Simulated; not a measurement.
Base system: KI in the rock salt structure (space group Fm-3m, No. 225; a = 7.182 Å). Axes: x, y, z lie along the cube axes.

The values are results of DFT with PBE, PAW potentials and a 420 eV plane-wave cutoff, scalar-relativistic without spin-orbit coupling, not measurements.

For the base:

The band gap comes out as 3.86 eV.

One thing is altered: tensile biaxial strain of 0.83 % in the plane normal to [111], as in epitaxy on a mismatched substrate; the out-of-plane cell vector and the atoms relax.

Task: Estimate the effect on the in-plane stress and band gap.

Result: The mean in-plane stress (compression positive) is -0.1 GPa; the band gap drops by 0.05 eV to 3.81 eV.

Spin-orbit coupling, missing from the scalar runs, can matter with I. Stability against distortions was not tested.
